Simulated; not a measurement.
N on the 1x1 (110) surface of bcc W, one in a 2x2 cell: adsorption energies (eV for each) against ½ N2(g) (plane waves, PAW). Structures relaxed with PBE; the other functionals are single points on them, with slab and gas at the same level. No dispersion, zero-point or thermal terms. Rows are named by the site at which N started. The hollow and the 3.2 Å bridge lie close together, and their equal energies at all three levels point to one shared minimum, not two competing sites.

Set-up: 17 atoms, 6.6 Å thick at the start under the adsorbate (thin: gaps and levels are the slab's own); mesh 6x6x1; 0.1 eV smearing; dipole correction on; 8 atoms held, the rest relaxed; each run with such symmetry as its start has; spin where the adsorbate may keep a moment, no spin-orbit, no U, no dispersion correction.

```
site                       PBE   RPBE  r2SCAN
-----------------------  -----  -----  ------
top W                     0.59   0.68    0.55
hollow W-W-W             -1.91  -1.67   -2.19
bridge W-W (span 2.8 Å)  -1.12  -0.91   -1.32
bridge W-W (span 3.2 Å)  -1.91  -1.67   -2.19
```

RPBE moves the energies by 0.20 eV on average over the rows against PBE, and r2SCAN by -0.20 eV.

The program is an electronic-structure code.
